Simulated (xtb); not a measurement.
xtb 6.7.1, GFN1-xTB: Zr(NEt2)2(MeCp)2 (CC[N](CC)[Zr+2][N](CC)CC.C[c-]1cccc1.C[c-]1cccc1), 57 atoms. The geometry is a generated start, not checked to be a minimum at this level.

| Quantity | Result |
|---|---|
| method | GFN1-xTB |
| --acc | 1 (default) |
| --etemp (K) | 300 (default) |
| detailed input (--input) | none: ANC optimiser, Lindh (1995) Hessian, microcycle=20, maxdispl=1.0, hlow=0.01 (default) |
| basis functions | 166 |
| valence electrons | 128 |

Charge 0 and multiplicity 1 are set for this test and not shown to be the ground state.

The structure is relaxed from this start with --opt LEVEL for the levels crude, sloppy, loose, lax, normal, tight, vtight, extreme, once each. Up to the end of the extreme run atoms move by at most 1.4 Å along an axis.

Question: What is the loosest level that ends within 20 meV of the extreme run, and how many cycles does it take?

Answer: lax: 22 cycles against 110, ending 11 meV above.

```json
[
 {"level": "crude", "cycles": "4", "energy above the extreme run (meV)": "41", "gradient norm (eV/Å)": "0.17"},
 {"level": "sloppy", "cycles": "6", "energy above the extreme run (meV)": "36", "gradient norm (eV/Å)": "0.19"},
 {"level": "loose", "cycles": "8", "energy above the extreme run (meV)": "33", "gradient norm (eV/Å)": "0.11"},
 {"level": "lax", "cycles": "22", "energy above the extreme run (meV)": "11", "gradient norm (eV/Å)": "0.057"},
 {"level": "normal", "cycles": "32", "energy above the extreme run (meV)": "7.5", "gradient norm (eV/Å)": "0.027"},
 {"level": "tight", "cycles": "44", "energy above the extreme run (meV)": "6.7", "gradient norm (eV/Å)": "0.0060"},
 {"level": "vtight", "cycles": "105", "energy above the extreme run (meV)": "under 0.01", "gradient norm (eV/Å)": "0.0027"},
 {"level": "extreme", "cycles": "110", "energy above the extreme run (meV)": "—", "gradient norm (eV/Å)": "0.0019"}
]
```
